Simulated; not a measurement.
Relaxation of the outer planes of the (110) surface of CoAl in its 1x1 cell (cut with top plane Al + Co, bottom plane Al + Co), outermost plane spacing 2.02 Å in the ideal cut.

Level of theory: PBE (plane waves to 420 eV, PAW).

Slab: 14 atoms, Al7Co7, 12.1 Å thick at the start; k 13x9x1, smearing 0.1 eV, dipole-corrected; all atoms relaxed; start symmetry kept, larger cells not searched; no spin (magnetic order not tried), no spin-orbit, no U.

```
plane    atoms  bulk spacing to the next (Å)  relaxed spacing (Å)  change (%)         rumpling (Å)
-----  -------  ----------------------------  -------------------  ----------  -------------------
1      Al + Co                         2.017                2.037         1.0  0.18 (Al outermost)
2      Al + Co                         2.017                2.012        -0.2  0.03 (Al outermost)
```
